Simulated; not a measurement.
Consider a (111) superlattice of 5 double layers of AlP and 1 of GaP (both in the zinc blende type), in-plane lattice that of GaAs; the cell holds Al5P6Ga1.

Computed with PBE (plane waves to 420 eV, PAW). No spin–orbit coupling; PBE gaps are too small against experiment. Its k-point mesh 9×9×2, Fermi–Dirac width 0.01 eV.

### Question
Predict its period and gap.

### Answer
The period is 18.70 Å. The in-plane lattice vector comes out as 4.063 Å. The strain of bulk AlP held on this lattice, in plane and along the normal is +4.32 %, then -2.06 %. The strain of bulk GaP held on this lattice, in plane and along the normal is +4.36 %, then -1.65 %. The PBE gap of the superlattice over the mesh and listed points off it comes out as 1.22 eV.
